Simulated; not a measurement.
Strongest site found for several adsorbates on fcc Al (111).

The numbers are results of PBE (plane waves to 420 eV, PAW), not measurements.

Counted are starts at which the adsorbate stayed whole and on top. Thin slabs; no dispersion, zero-point or thermal terms; negative values mean binding.

```
adsorbate, area an adsorbate            reference  bonded to  E_ads (eV)  shortest bond to the host (Å)
----------------------------  -------------------  ---------  ----------  -----------------------------
C, 14 Å²                      an atom of graphite       3 Al        2.23                           1.87
Cl, 28 Å²                                ½ Cl2(g)         Al         ___                           2.18
H, 7 Å²                                   ½ H2(g)       3 Al        0.33                           1.94
C, 7 Å²                       an atom of graphite       3 Al        3.37                            ___
H, 14 Å²                                  ½ H2(g)       3 Al        0.27                           1.92
N, 28 Å²                                  ½ N2(g)       3 Al         ___                           1.84
O, 7 Å²                                   ½ O2(g)       3 Al         ___                           1.80
H, 28 Å²                                  ½ H2(g)         Al         ___                           1.62
```

**Question.** Fill in the missing entries.

**Answer.** 
- Cl, 28 Å², E_ads (eV): -2.04
- C, 7 Å², shortest bond to the host (Å): 1.93
- N, 28 Å², E_ads (eV): -1.25
- O, 7 Å², E_ads (eV): -4.67
- H, 28 Å², E_ads (eV): 0.21
